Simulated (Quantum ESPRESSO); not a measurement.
Troubleshooting Quantum ESPRESSO: a failed run on a (111) slab of NbAu2 (cut from a parent of space group no. 191; 9 atoms in the cell). The aim is a self-consistent single point with DFT, revPBE, plane waves, GBRV 1.5 ultrasoft (PBE) pseudopotentials.

Input as run:

```fortran
&control
    calculation = 'scf'
    prefix = 'Au2Nb'
    outdir = './out'
    pseudo_dir = './'
    tprnfor = .true.
    tstress = .true.
/
&system
    ibrav = 0
    nat = 9
    ntyp = 2
    ecutwfc = 40
    ecutrho = 320
    occupations = 'smearing'
    smearing = 'marzari-vanderbilt'
    degauss = 0.0147
    input_dft = 'revpbe'
&electrons
    conv_thr = 1.0d-10
    mixing_beta = 0.3
    mixing_mode = 'local-TF'
/
ATOMIC_SPECIES
Nb    92.9064  nb_pbe_v1.uspp.F.UPF
Au   196.9666  au_pbe_v1.uspp.F.UPF
ATOMIC_POSITIONS angstrom
Nb    2.5540464614    3.1599861429    6.8829008292
Nb    3.9406551997    1.6066874295    8.6484942522
Nb    5.3272591706    0.0533940566   10.4142025746
Au    5.2415080449    2.1564733729    5.9999974254
Au    3.2473512656    0.3763166059    5.9999974254
Au    1.2531940513    0.6031800192    7.7657057478
Au    5.2415076098    4.1634935531    7.7657057478
Au    3.2473503954    4.3903569664    9.5312991708
Au    1.2531936162    2.6102001995    9.5312991708
K_POINTS automatic
3 3 1  0 0 0
CELL_PARAMETERS bohr
  10.1571330524    -0.0000000364     0.0000000000
   1.1481087398    10.0920363736     0.0000000000
   0.0000000000     0.0000000000    31.0183425548
```

Output (repeated stretches shortened):

```
     This program is part of the open-source Quantum ESPRESSO suite
     for quantum simulation of materials; please cite

 %%%%%%%%%%%%%%%%%%%%%%%%%%%%%%%%%%%%%%%%%%%%%%%%%%%%%%%%%%%%%%%%%%%%%%%%%%%%%%
     Error in routine  read_namelists (1):
      bad line in namelist &system: "&electrons" (error could be in the previous line)
 %%%%%%%%%%%%%%%%%%%%%%%%%%%%%%%%%%%%%%%%%%%%%%%%%%%%%%%%%%%%%%%%%%%%%%%%%%%%%%

     stopping ...
```

Q: Read the log: what does the program object to, and what is the fix?

A: The fault is a namelist without its closing slash. The reader runs on into the next namelist. To fix it, close the namelist. The program stopped before any SCF iteration.

The sound input it was made from differs as follows (other fixes are possible):
```diff
+/
```

With that input, the run converged in 24 iterations: free energy E − TS -14199.5909 eV; Fermi level (on the code's own zero) 3.02 eV; pressure averaged over the cell with its vacuum -0.64 GPa; largest force (vector length) 2.814 eV/Å (DFT, revPBE, plane waves, GBRV 1.5 ultrasoft (PBE) pseudopotentials).

On the sound input: the starting cell comes from a database of published, mostly measured structures (it also holds non-ambient and calculated ones), without a prior relaxation at this level. The slab is cut from that crystal, and its faces are unrelaxed. Spin polarisation is off. The two faces of this cut differ, and no dipole correction was used. Forces in this geometry exceed 1 eV/Å. Without a gap this mesh is coarse (it stands for a supercell whose shortest in-plane vector is 16 Å).
